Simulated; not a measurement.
```xyz
2
Lattice="2.6779 0.0000 0.0000 0.0000 2.6779 0.0000 0.0000 0.0000 3.7252" Properties=species:S:1:pos:R:3 pbc="T T T"
Co     0.0000     0.0000     0.0000
Pt     1.3389     1.3389     1.8626
```

The cell is taken as given; by PBE it stands under a pressure of 3.1 GPa.

Signs of the converged moments (0: under 0.4 μB), in the order of the atoms: + +.

Imposed collinear ferromagnetic reference state. Couplings at constrained moments on a 14×14×10 mesh. Fermi-Dirac width 0.1 eV. Tables hold the largest couplings alone.

The couplings belong to E = −Σ(i≠j) J_ij e_i·e_j (unit vectors, each pair twice).

Question: Predict the site moments and the largest exchange couplings from the program with PBE.

Answer: Moments (μB, in spheres of 0.41 times each site's shortest bond): Co1 1.92, Pt2 0.41.

```tsv
site	partner	distance (Å)	neighbours	J (meV)
Co1	Pt2	2.66	8	9.39
Co1	Co1	2.68	4	15.7
Co1	Co1	3.73	2	-4.41
Co1	Co1	5.31	8	-5.74
```

Question: Is this order stable, and what ordering temperature do its couplings give?

Answer: The imposed order is stable against small rotations, though it was not shown to be the lowest; its couplings give 660 K (Tyablikov) and 900 K (mean field) for classical moments.
